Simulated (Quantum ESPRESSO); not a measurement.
Input and output of a self-consistent single point for BaMg6W (P4/mmm, 8 atoms in the cell) (Quantum ESPRESSO)

Method: LDA (PZ), GBRV 1.5 ultrasoft (LDA) pseudopotentials (plane waves; Quantum ESPRESSO).

Input:

```fortran
&CONTROL
  calculation = 'scf'
  prefix = 'pwscf'
  outdir = './work'
  pseudo_dir = './'
  tprnfor = .true.
  tstress = .true.
/
&SYSTEM
  ibrav = 0
  celldm(1) = 12.591058085
  nat = 8
  ntyp = 3
  ecutwfc = 40
  ecutrho = 320
  occupations = 'smearing'
  smearing = 'fd'
  degauss = 0.0073499
/
&ELECTRONS
  conv_thr = 1.0d-9
  mixing_beta = 0.5
/
ATOMIC_SPECIES
Ba   137.3270  ba_lda_v1.uspp.F.UPF
Mg    24.3050  mg_lda_v1.4.uspp.F.UPF
W    183.8400  w_lda_v1.2.uspp.F.UPF
CELL_PARAMETERS {alat}
   1.000000000     0.000000000     0.000000000
   0.000000000     1.000000000     0.000000000
   0.000000000     0.000000000     0.653229126
ATOMIC_POSITIONS {crystal}
Ba    0.000000000    0.000000000    0.500000000
Mg    0.000000000    0.500000000    0.500000000
Mg    0.500000000    0.000000000    0.500000000
Mg    0.711380000    0.288620000    0.000000000
Mg    0.288620000    0.711380000    0.000000000
Mg    0.711380000    0.711380000    0.000000000
Mg    0.288620000    0.288620000    0.000000000
W     0.500000000    0.500000000    0.500000000
K_POINTS {automatic}
3 3 5  0 0 0
```

The program printed (abridged):

```
     Message from routine setup:
     using ibrav=0 with symmetry is DISCOURAGED, use correct ibrav instead
     G-vector sticks info
     --------------------
     sticks:   dense  smooth     PW     G-vecs:    dense   smooth      PW
     Sum        4041    2025    569               126071    44585    6625

     bravais-lattice index     =            0
     lattice parameter (alat)  =      12.5911  a.u.
     unit-cell volume          =    1303.9238 (a.u.)^3
     number of atoms/cell      =            8
     number of atomic types    =            3
     number of electrons       =        84.00
     number of Kohn-Sham states=           50
     kinetic-energy cutoff     =      40.0000  Ry
     charge density cutoff     =     320.0000  Ry
     scf convergence threshold =      1.0E-09
     mixing beta               =       0.5000
     number of iterations used =            8  plain     mixing
     Exchange-correlation= SLA  PZ   NOGX NOGC
                           (   1   1   0   0   0   0   0)

     crystal axes: (cart. coord. in units of alat)
               a(1) = (   1.000000   0.000000   0.000000 )
               a(2) = (   0.000000   1.000000   0.000000 )
               a(3) = (   0.000000   0.000000   0.653229 )

     reciprocal axes: (cart. coord. in units 2 pi/alat)
               b(1) = (  1.000000  0.000000  0.000000 )
               b(2) = (  0.000000  1.000000  0.000000 )
               b(3) = (  0.000000  0.000000  1.530856 )

     ./ba_lda_v1.uspp.F.UPF
     Pseudo is Ultrasoft + core correction, Zval = 10.0
     Using radial grid of  907 points,  7 beta functions with:
     Q(r) pseudized with  6 coefficients,  rinner =    1.700   1.700   1.700
                                                       1.700   1.700   1.700
                                                       1.700

     ./mg_lda_v1.4.uspp.F.UPF
     Pseudo is Ultrasoft, Zval = 10.0
   [... lines left out ...]
         7        Mg     tau(   7) = (   0.2886200   0.2886200   0.0000000  )
         8        W      tau(   8) = (   0.5000000   0.5000000   0.3266146  )

     number of k points=     9  Fermi-Dirac smearing, width (Ry)=  0.0073
                       cart. coord. in units 2pi/alat
        k(    1) = (   0.0000000   0.0000000   0.0000000), wk =   0.0444444
        k(    2) = (   0.0000000   0.0000000   0.3061713), wk =   0.0888889
        k(    3) = (   0.0000000   0.0000000   0.6123426), wk =   0.0888889
        k(    4) = (   0.0000000   0.3333333   0.0000000), wk =   0.1777778
        k(    5) = (   0.0000000   0.3333333   0.3061713), wk =   0.3555556
        k(    6) = (   0.0000000   0.3333333   0.6123426), wk =   0.3555556
        k(    7) = (   0.3333333   0.3333333   0.0000000), wk =   0.1777778
        k(    8) = (   0.3333333   0.3333333   0.3061713), wk =   0.3555556
        k(    9) = (   0.3333333   0.3333333   0.6123426), wk =   0.3555556

     Dense  grid:   126071 G-vectors     FFT dimensions: (  72,  72,  48)

     Smooth grid:    44585 G-vectors     FFT dimensions: (  54,  54,  36)

     Initial potential from superposition of free atoms

     starting charge      82.0858, renormalised to      84.0000

     negative rho (up, down):  1.605E-01 0.000E+00
     Self-consistent Calculation

     iteration #  1     ecut=    40.00 Ry     beta= 0.50
     Davidson diagonalization with overlap
     ethr =  1.00E-02,  avg # of iterations =  5.1

     Threshold (ethr) on eigenvalues was too large:
     Diagonalizing with lowered threshold

     Davidson diagonalization with overlap
     ethr =  9.00E-04,  avg # of iterations =  2.2

     negative rho (up, down):  1.515E-01 0.000E+00

     total energy              =    -979.66717636 Ry
     estimated scf accuracy    <       0.72822421 Ry

     iteration #  2     ecut=    40.00 Ry     beta= 0.50
     Davidson diagonalization with overlap
     ethr =  8.67E-04,  avg # of iterations =  2.0

     negative rho (up, down):  1.506E-01 0.000E+00

     total energy              =    -979.62788224 Ry
     estimated scf accuracy    <       0.28824685 Ry

     iteration #  3     ecut=    40.00 Ry     beta= 0.50
     Davidson diagonalization with overlap
     ethr =  3.43E-04,  avg # of iterations =  3.0

     negative rho (up, down):  1.485E-01 0.000E+00

     total energy              =    -979.51098415 Ry
     estimated scf accuracy    <       3.34267212 Ry

   [... 7 blocks of this kind left out ...]

     iteration # 11     ecut=    40.00 Ry     beta= 0.50
     Davidson diagonalization with overlap
     ethr =  1.29E-11,  avg # of iterations =  4.0

     negative rho (up, down):  1.482E-01 0.000E+00

     total energy              =    -979.74425343 Ry
     estimated scf accuracy    <          3.0E-09 Ry

     iteration # 12     ecut=    40.00 Ry     beta= 0.50
     Davidson diagonalization with overlap
     ethr =  3.57E-12,  avg # of iterations =  2.1

     negative rho (up, down):  1.482E-01 0.000E+00
     End of self-consistent calculation

          k = 0.0000 0.0000 0.0000 (  5601 PWs)   bands (ev):

   -67.9499 -67.9499 -67.4535 -67.4505 -67.4505 -67.4475 -66.3928 -35.4342
   -35.4342 -35.3948 -35.3947 -35.3226 -35.3226 -34.9341 -34.9233 -34.9233
   -34.9125 -34.8972 -34.8856 -34.8856 -34.8750 -34.8652 -34.8611 -34.8611
   -34.8576 -30.5295 -30.5295 -30.4707 -20.6433  -6.0376  -6.0376  -5.6887
     0.7760   3.5540   4.3823   4.7868   4.7868   5.7823   6.3476   6.8674
     6.8674   7.7898   8.0759   8.0759   8.3549   8.4797   8.9995   9.7521
     9.7521  10.3099

          k = 0.0000 0.0000 0.3062 (  5585 PWs)   bands (ev):

   -67.9499 -67.9499 -67.4535 -67.4505 -67.4505 -67.4475 -66.3928 -35.4342
   -35.4342 -35.3949 -35.3949 -35.3226 -35.3226 -34.9340 -34.9233 -34.9233
   -34.9129 -34.8972 -34.8856 -34.8856 -34.8750 -34.8651 -34.8613 -34.8613
   -34.8577 -30.5292 -30.5292 -30.4720 -20.6360  -6.0185  -6.0185  -5.8282
     1.1494   3.8416   4.7881   4.7919   4.7919   5.7286   5.9612   6.8017
     6.8017   7.6485   7.6509   7.6509   8.0590   8.6031   8.6294   9.0691
     9.6609   9.6609

   [... 7 blocks of this kind left out ...]

     the Fermi energy is     7.1276 ev

!    total energy              =    -979.74425343 Ry
     estimated scf accuracy    <          3.6E-11 Ry
     smearing contrib. (-TS)   =      -0.01423738 Ry
     internal energy E=F+TS    =    -979.73001605 Ry

     The total energy is F=E-TS. E is the sum of the following terms:
     one-electron contribution =    -710.79142342 Ry
     hartree contribution      =     350.16190276 Ry
     xc contribution           =    -167.07659873 Ry
     ewald contribution        =    -452.02389665 Ry

     convergence has been achieved in  12 iterations

     negative rho (up, down):  1.482E-01 0.000E+00

     Forces acting on atoms (cartesian axes, Ry/au):

     atom    1 type  1   force =     0.00000000    0.00000000    0.00000000
     atom    2 type  2   force =     0.00000000    0.00000000    0.00000000
     atom    3 type  2   force =     0.00000000    0.00000000    0.00000000
     atom    4 type  2   force =    -0.00208500    0.00208500    0.00000000
     atom    5 type  2   force =     0.00208500   -0.00208500   -0.00000000
     atom    6 type  2   force =    -0.00208500   -0.00208500   -0.00000000
     atom    7 type  2   force =     0.00208500    0.00208500    0.00000000
     atom    8 type  3   force =     0.00000000    0.00000000    0.00000000

     Total force =     0.005897     Total SCF correction =     0.000014

     negative rho (up, down):  1.482E-01 0.000E+00
          total   stress  (Ry/bohr**3)                   (kbar)     P=      -29.62
  -0.00017830   0.00000000   0.00000000          -26.23        0.00        0.00
   0.00000000  -0.00017830   0.00000000            0.00      -26.23        0.00
   0.00000000   0.00000000  -0.00024743            0.00        0.00      -36.40

   JOB DONE.
```

The run converged in 12 iterations.

The starting cell comes from a database of computed structures (which also holds hypothetical and non-ambient phases and stackings), without a prior relaxation at this level. Its lattice was rescaled by a random factor within 2.5 % of one. Spin polarisation is off.

Cost on one core of a shared machine: roughly 2 min.
